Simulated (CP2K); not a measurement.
Short convergence ladders for AlSb (R3m, 2 atoms in the cell)

```xyz
2
Lattice="4.3286 0.0000 0.0000 2.1643 3.7487 0.0000 2.1643 1.2496 3.5343" Properties=species:S:1:pos:R:3 pbc="T T T"
Al     0.0408     0.0236     0.0167
Sb     2.1643     1.2496     0.8836
```

Base method: CP2K with PBE, GPW, DZVP-MOLOPT-SR-GTH basis, GTH-PBE potentials (GTH_POTENTIALS).

Base settings: CUTOFF = 400 Ry; REL_CUTOFF = 40 Ry; SMEAR/METHOD = FERMI_DIRAC; ELECTRONIC_TEMPERATURE = 116.05 K; KPOINTS/SCHEME = MONKHORST-PACK 3 3 3; XC_FUNCTIONAL = PBE; Al/BASIS_SET = DZVP-MOLOPT-SR-GTH; Al/POTENTIAL = GTH-PBE-q3; Sb/BASIS_SET = DZVP-MOLOPT-SR-GTH; Sb/POTENTIAL = GTH-PBE-q5.

**The setting basis**

Level: DFT PBE, GPW, GTH-PBE potentials, from GTH_POTENTIALS for the MOLOPT-SR-GTH sets and from POTENTIAL_UZH for the MOLOPT-PBE-GTH sets.

Moved along: Al/BASIS_SET, Sb/BASIS_SET, and with the family of sets the potential file. Differences between the two families, the last step's included, can thus stem from the potentials as well as from the basis.

The second cell is the first with its lattice scaled by 0.98.

The mesh stays at the base's, so the ladder's end is converged at best in this setting alone.

The sets are ordered by size and need not be nested.

Only quantities that move along the ladder and can be compared are tabulated; the gap is left out on so coarse a mesh.

```tsv
basis (functions)	energy of the compressed cell less the first (meV/atom)	pressure (GPa)	largest difference of a force vector from the last step's (eV/Å)
SZV-MOLOPT-SR-GTH (8)	74.78	4.70	0.141
DZVP-MOLOPT-PBE-GTH-q3; DZVP-MOLOPT-PBE-GTH-q5 (26)	68.35	4.34	0.017
DZVP-MOLOPT-SR-GTH (26)	66.72	4.18	0.016
TZVP-MOLOPT-PBE-GTH-q3; TZVP-MOLOPT-PBE-GTH-q5 (34)	66.75	4.21	0.012
TZVP-MOLOPT-SR-GTH (34)	66.45	4.18	0.013
TZV2P-MOLOPT-SR-GTH (44)	66.79	4.22	0.008
TZV2P-MOLOPT-PBE-GTH-q3; TZV2P-MOLOPT-PBE-GTH-q5 (58)	64.76	4.04	0.000
```

Coarsest basis (functions) that holds the pressure within 0.5 GPa of the last step, with all finer ones: DZVP-MOLOPT-PBE-GTH-q3; DZVP-MOLOPT-PBE-GTH-q5 (26); the step before is off by 0.66 GPa.

Coarsest basis (functions) that holds the energy of the compressed cell less the first within 1 meV/atom: not settled: the last two steps still differ by 2.0 meV/atom, over half the tolerance, so the ladder does not show it.

Two neighbours can agree and both be off: DZVP-MOLOPT-SR-GTH (26) and TZVP-MOLOPT-PBE-GTH-q3; TZVP-MOLOPT-PBE-GTH-q5 (34) differ by 0.03 meV/atom in the energy of the compressed cell less the first, yet lie about 2.0 meV/atom from the last step.

**The setting rel cutoff**

The mesh stays at the base's, so the ladder's end is converged at best in this setting alone.

Only quantities that move along the ladder and can be compared are tabulated; the gap is left out on so coarse a mesh.

| REL_CUTOFF | pressure (GPa) |
|---|---|
| 10 Ry | 4.27 |
| 20 Ry | 4.19 |
| 30 Ry | 4.19 |
| 40 Ry | 4.18 |
| 50 Ry | 4.18 |
| 60 Ry | 4.18 |
| 80 Ry | 4.18 |
| 100 Ry | 4.18 |

Coarsest REL_CUTOFF that holds the pressure within 0.05 GPa of the last step, with all finer ones: 20 Ry; the step before is off by 0.08 GPa.

On the base run: the starting cell has typed, rounded lattice constants, without a prior relaxation at this level. Its lattice was rescaled by up to half a per cent. One atom was moved a little off its site on purpose. Values carry the incompleteness of an atom-centred basis. In the base run, with a pressure of about 4 GPa the cell is away from its equilibrium volume at this level.
